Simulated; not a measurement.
```yaml
crystal:
  lattice:
    - [4.20672, 0.00000, 0.00000]
    - [-2.10336, 3.64313, 0.00000]
    - [0.00000, 0.00000, 6.90309]
  atoms:
    - { symbol: In, position: [0.00000, 0.00000, 0.00014] }
    - { symbol: P, position: [0.00000, 0.00000, 0.37486] }
    - { symbol: In, position: [0.66667, 0.33333, 0.50014] }
    - { symbol: P, position: [0.66667, 0.33333, 0.87486] }
```

Levels used, each named beside its values: PBE (plane waves to 420 eV, PAW); HSE06 (plane waves to 420 eV, PAW). Geometries and values that name no level are of the first. Spin–orbit coupling is left out; PBE gaps are too small against experiment. Its k-point mesh 9×9×5, Fermi–Dirac width 0.01 eV. HSE06 ran on meshes of its own (6×6×3); its edges and gaps are taken over the mesh and over extra points off it, mostly where PBE has its edges.

Task: Which polytype is this, and how does it compare with the cubic form?

Result: InP 2H (hh), stacking AC, hexagonality 100 %, space group P6_3mc (in a form that need not be the stable one); +5.6 meV/atom against 3C, layer spacing over a = 0.8205 (ideal 0.8165), HSE06 gap 1.25 eV.
